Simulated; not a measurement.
A structure of (Ti,Ge)O2 alloy cell TiGeO4 (anatase start) off equilibrium:

```xyz
24
Lattice="1.8936 -1.8818 -4.7728 -7.5745 0.0000 0.0000 0.0000 7.5496 -0.0088" Properties=species:S:1:pos:R:3 pbc="T T T"
Ti    -3.7873     0.0267    -0.0044
Ti     0.0000     0.0267    -0.0044
Ge    -3.7873     3.7922    -0.0047
Ge     0.0000     3.7922    -0.0047
Ti    -1.8936    -0.0240    -2.3831
Ti    -5.6809    -0.0240    -2.3831
Ge    -1.8936     3.7602    -2.3916
Ge    -5.6809     3.7602    -2.3916
O     -1.8936     0.0189    -0.4055
O     -5.6809     0.0189    -0.4055
O     -1.8936     3.7653    -0.4776
O     -5.6809     3.7653    -0.4775
O     -1.8936     5.6396    -2.7840
O     -5.6809     5.6396    -2.7839
O     -1.8936     1.9038    -2.8476
O     -5.6809     1.9038    -2.8476
O      0.0000     3.7871    -1.9187
O     -3.7873     3.7871    -1.9187
O      0.0000    -0.0161    -1.9820
O     -3.7873    -0.0161    -1.9820
O     -1.8936     0.0309    -4.3851
O     -5.6809     0.0309    -4.3851
O     -1.8936     3.7668    -4.3214
O     -5.6809     3.7668    -4.3214
```

The numbers are results of PBE (plane waves to 420 eV, PAW), not measurements. Spin–orbit coupling is left out; the runs are not spin-polarised. Its k-point mesh 5×3×3, Fermi–Dirac width 0.01 eV.

Q: What forces act on the atoms (eV/Å, in the order given), and what is the pressure?

A: 
```json
[
 {"atom": "Ti1", "Fx": "0.000", "Fy": "0.076", "Fz": "-0.255"},
 {"atom": "Ti2", "Fx": "0.000", "Fy": "0.076", "Fz": "-0.255"},
 {"atom": "Ge3", "Fx": "0.000", "Fy": "0.087", "Fz": "-0.092"},
 {"atom": "Ge4", "Fx": "0.000", "Fy": "0.087", "Fz": "-0.092"},
 {"atom": "Ti5", "Fx": "0.000", "Fy": "-0.076", "Fz": "0.255"},
 {"atom": "Ti6", "Fx": "0.000", "Fy": "-0.076", "Fz": "0.255"},
 {"atom": "Ge7", "Fx": "0.000", "Fy": "-0.087", "Fz": "0.092"},
 {"atom": "Ge8", "Fx": "0.000", "Fy": "-0.087", "Fz": "0.092"},
 {"atom": "O9", "Fx": "0.000", "Fy": "0.023", "Fz": "-0.087"},
 {"atom": "O10", "Fx": "0.000", "Fy": "0.023", "Fz": "-0.087"},
 {"atom": "O11", "Fx": "0.000", "Fy": "-0.004", "Fz": "0.355"},
 {"atom": "O12", "Fx": "0.000", "Fy": "-0.004", "Fz": "0.355"},
 {"atom": "O13", "Fx": "0.000", "Fy": "0.202", "Fz": "-0.164"},
 {"atom": "O14", "Fx": "0.000", "Fy": "0.202", "Fz": "-0.164"},
 {"atom": "O15", "Fx": "0.000", "Fy": "-0.172", "Fz": "-0.020"},
 {"atom": "O16", "Fx": "0.000", "Fy": "-0.172", "Fz": "-0.020"},
 {"atom": "O17", "Fx": "0.000", "Fy": "0.004", "Fz": "-0.355"},
 {"atom": "O18", "Fx": "0.000", "Fy": "0.004", "Fz": "-0.355"},
 {"atom": "O19", "Fx": "0.000", "Fy": "-0.023", "Fz": "0.087"},
 {"atom": "O20", "Fx": "0.000", "Fy": "-0.023", "Fz": "0.087"},
 {"atom": "O21", "Fx": "0.000", "Fy": "-0.202", "Fz": "0.164"},
 {"atom": "O22", "Fx": "0.000", "Fy": "-0.202", "Fz": "0.164"},
 {"atom": "O23", "Fx": "0.000", "Fy": "0.172", "Fz": "0.020"},
 {"atom": "O24", "Fx": "0.000", "Fy": "0.172", "Fz": "0.020"}
]
```

Pressure: -1.18 GPa.
